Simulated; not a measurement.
Start of a relaxation of SnS2 (1T monolayer start, 27-atom cell) (held in this type by symmetry, stable or not):

```xyz
27
Lattice="11.1000 0.0000 0.0000 -5.5500 9.6129 0.0000 0.0000 0.0000 20.0000" Properties=species:S:1:pos:R:3 pbc="T T T"
Sn     0.0000     0.0000    10.0000
Sn    -1.8500     3.2043    10.0000
Sn    -3.7000     6.4086    10.0000
Sn     3.7000     0.0000    10.0000
Sn     1.8500     3.2043    10.0000
Sn     0.0000     6.4086    10.0000
Sn     7.4000     0.0000    10.0000
Sn     5.5500     3.2043    10.0000
Sn     3.7000     6.4086    10.0000
S      0.0000     2.1362    11.4500
S     -1.8500     5.3405    11.4500
S     -3.7000     8.5448    11.4500
S      3.7000     2.1362    11.4500
S      1.8500     5.3405    11.4500
S      0.0000     8.5448    11.4500
S      7.4000     2.1362    11.4500
S      5.5500     5.3405    11.4500
S      3.7000     8.5448    11.4500
S      1.8500     1.0681     8.5500
S      0.0000     4.2724     8.5500
S     -1.8500     7.4767     8.5500
S      5.5500     1.0681     8.5500
S      3.7000     4.2724     8.5500
S      1.8500     7.4767     8.5500
S      9.2500     1.0681     8.5500
S      7.4000     4.2724     8.5500
S      5.5500     7.4767     8.5500
```

Method: PBE (plane waves to 420 eV, PAW). Spin–orbit coupling is left out. Its k-point mesh 3×3×1, Fermi–Dirac width 0.01 eV.

Held fixed: cell quantities c, alpha, beta; free forces relaxed under 0.03 eV/Å.

**Question.** What does it relax into, and how much energy is released?

**Answer.** The energy falls by 0.078 eV, and the end has space group P-3m1, which the start had and the run cannot lower.

```xyz
27
Lattice="11.1018 0.0000 0.0000 -5.5509 9.6145 0.0000 0.0000 0.0000 20.0000" Properties=species:S:1:pos:R:3 pbc="T T T"
Sn     0.0000     0.0000    10.0000
Sn    -1.8503     3.2048    10.0000
Sn    -3.7006     6.4097    10.0000
Sn     3.7006     0.0000    10.0000
Sn     1.8503     3.2048    10.0000
Sn     0.0000     6.4097    10.0000
Sn     7.4012     0.0000    10.0000
Sn     5.5509     3.2048    10.0000
Sn     3.7006     6.4097    10.0000
S      0.0000     2.1366    11.4786
S     -1.8503     5.3414    11.4786
S     -3.7006     8.5462    11.4786
S      3.7006     2.1366    11.4786
S      1.8503     5.3414    11.4786
S      0.0000     8.5462    11.4786
S      7.4012     2.1366    11.4786
S      5.5509     5.3414    11.4786
S      3.7006     8.5462    11.4786
S      1.8503     1.0683     8.5214
S      0.0000     4.2731     8.5214
S     -1.8503     7.4779     8.5214
S      5.5509     1.0683     8.5214
S      3.7006     4.2731     8.5214
S      1.8503     7.4779     8.5214
S      9.2515     1.0683     8.5214
S      7.4012     4.2731     8.5214
S      5.5509     7.4779     8.5214
```
